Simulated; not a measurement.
**Worked example: self-consistent single point of Zr (P-3m1, 2 atoms in the cell) in the unnamed code**

Computed with PBE (plane waves, PAW; the unnamed code).

This input was run:

Unnamed-code input:
```yaml
# Zr
crystal:
  lattice:
    - [1.62307500, -2.81124800, 0.00000000]
    - [1.62307500, 2.81124800, 0.00000000]
    - [0.00000000, 0.00000000, 5.17575000]
  atoms:
    - { symbol: Zr, position: [0.33333300, 0.66666700, 0.25966000] }
    - { symbol: Zr, position: [0.66666700, 0.33333300, 0.75000000] }
basis:
  ecutwfc: 420.0
kpoints:
  mp_grid:
    grid: [12, 12, 7]
hamiltonian:
  xc: pbe
  pseudopotentials:
    kind: paw
scf:
  occupations:
    method: gaussian
    width: 0.1
output:
  forces: true
  eigenvalues: true
  stress: true
```

Output (repeated stretches shortened):

```
WARN the atoms were moved onto the symmetric positions of the space group found under crystal.symmetry.tolerance 1.0e-5 (fractional …
WARN dft: RAYON_NUM_THREADS=1 ignored (pool sized by the plan → 1); use --threads N
Pseudopotentials: kind: paw
Pseudopotential: Zr, paw, valence charge 12
Crystal: 2 atoms, lattice volume = 47.233 Å³
Basis set: ecut = 420 eV, 941 PW (Γ), exchange–correlation on 48×48×72 points (8 copies of the dense FFT grid, shifted against one another)
Bands: 16, of which v1, the nominal top of the filled ones, is band 12 counted from 1 (11 counted from 0)
Symmetry: 12 space group operations
Space group: P-3m1 (ITA 164), of the structure as read, at distance tolerance 3.6e-5 Å
k-points: 112 of 1008
Initial density: superposition of atomic densities (neutral atoms: chi_scale 0, normalization atom), corrected by the library's trained network
Initial wavefunctions: pseudopotential atomic-orbital guess
Eigensolver: davidson
Functional: x = pbe(κ = 0.804, μ = 0.2195149727645171), c = pbe(β = 0.06672455060314922)
SCF iter   1: F=—  HF=-8367.668670 eV  |F-HF|=—  |Δ(HF+E_count)|=         —  Δρ=3.35e-3  dr2=2.74e-3  ethr=1.77e-3  ⟨swp⟩=4.8  Hψ=7604  notcnv=0
all-band conjugate gradients solve this SCF's bands
preconditioner: auto → Kerker (q_TF=auto, 2.437 Å⁻¹)
SCF iter   2: F=—  HF=-8367.667760 eV  |F-HF|=—  |Δ(HF+E_count)|=   9.10e-4  Δρ=1.99e-3  dr2=1.01e-3  ethr=1.14e-5  ⟨swp⟩=2.8  Hψ=3832  notcnv=0
SCF iter   3: F=—  HF=-8367.668024 eV  |F-HF|=—  |Δ(HF+E_count)|=   2.64e-4  Δρ=2.99e-4  dr2=3.38e-5  ethr=4.23e-6  ⟨swp⟩=2.3  Hψ=2630  notcnv=0
SCF iter   4: F=—  HF=-8367.668017 eV  |F-HF|=—  |Δ(HF+E_count)|=   7.34e-6  Δρ=9.31e-5  dr2=3.65e-6  ethr=1.41e-7  ⟨swp⟩=2.8  Hψ=2992  notcnv=0
iter 5 did not close the SCF: its close was put off for the readings that it lacked (scf_convergence_deferred on its scf_iter line)
SCF iter   5: F=-8367.668017 eV  HF=-8367.668017 eV  |F-HF|=7.42e-9  |Δ(HF+E_count)|=   1.39e-7  Δρ=1.38e-5  dr2=6.14e-8  ethr=1.52e-8  ⟨swp⟩=3.0  Hψ=3125  notcnv=0
SCF iter   6: F=-8367.668017 eV  HF=-8367.668017 eV  |F-HF|=1.34e-9  |Δ(HF+E_count)|=   1.81e-8  Δρ=2.89e-6  dr2=3.33e-9  ethr=2.56e-10  ⟨swp⟩=2.1  Hψ=5749  notcnv=0
SCF 1 converged in 6 iterations: F = -8367.668017 eV  dr2 = 3.33e-9
SCF converged after 6 iterations
Free energy (F): -8367.668017 eV
Harris-Foulkes:  -8367.668017 eV  (|F-HF|=1.34e-9)
Internal energy: -8367.656355 eV  (E = F + TS)
E sigma→0 (E₀):  -8367.662186 eV
Entropy (-TS):   -0.011661 eV (-5.831 meV/atom)
Fermi energy:    13.788960 eV
--- Per-component energies (eV) ---
  E_band       = -199.613750
  E_kinetic    = 664.456730
  E_local      = -1268.301490  (includes V_loc(G=0)·N_el)
  E_nonlocal   = 160.936310
  E_hartree    = 392.639241
  E_xc         = -322.635400
  E_vxc        = -380.933255  (∫ρ·V_xc dr)
  E_paw        = -5908.184926  (= ΣΔE_a)
  E_vpaw       = -161.049151  (= ΣTr[D̂ρ^β])
  E_aug_tail   = 0.000049  (compensation charges beyond the density's cutoff)
  E_ewald      = -2086.566869
  E_smearing   = -0.011661  (= −TS)
  E_closure    = -0.000000  (closes the sum)
  Σ components = -8367.668017   (vs F -8367.668017, Δ=0.00e0)
--- Forces (eV/Å), atoms counted from 1 ---
  atom   1  Zr     0.00000000     0.00000000    -0.17386272
  atom   2  Zr     0.00000000    -0.00000000     0.17386272
  max |Σ_I F_I| component: 2.78e-17 eV/Å
--- Stress (GPa, compression-positive) ---
       -0.884361      -0.000000      -0.000000
        0.000000      -0.884361       0.000000
       -0.000000      -0.000000      -0.496054
  P = ⅓ Tr σ = -0.7549 GPa (-7.549 kbar)
  The stress holds the Pulay correction. Without it, at fixed plane waves, as pw.x and ABINIT print it: P = -0.7728 GPa
--- Band table (eV; the first three rows and the last of 112) ---
  k-point 0: bands = ["-35.0785", "-34.9317", "-13.5842", "-12.7507", "-12.7507", "-12.6203", "-12.6142", "-12.6142", "8.1540", "10.7805", "14.6304", "14.6304", "14.6904", "14.9782", "15.2937", "15.2937"]
  k-point 1: bands = ["-35.0715", "-34.9389", "-13.5398", "-12.7442", "-12.7442", "-12.6708", "-12.6209", "-12.6209", "8.3214", "10.7631", "14.4754", "14.5466", "14.5466", "14.7614", "15.1763", "15.1763"]
  k-point 2: bands = ["-35.0520", "-34.9589", "-13.4145", "-12.8099", "-12.7260", "-12.7260", "-12.6393", "-12.6393", "8.7943", "10.6209", "13.9605", "14.3886", "14.4485", "14.4485", "14.9060", "14.9060"]
  k-point 111: bands = ["-34.9156", "-34.9156", "-13.3550", "-13.3550", "-13.1766", "-13.0962", "-12.7784", "-12.7784", "12.3683", "12.3683", "12.3726", "12.6310", "13.7403", "13.7403", "15.5774", "16.0940"]
```

The run converged in 6 iterations.

The starting cell has typed, rounded lattice constants, without a prior relaxation at this level. Its lattice was rescaled by up to half a per cent. One atom was moved a little off its site on purpose. The unnamed code's pressure includes its estimate of the finite-basis (Pulay) stress.
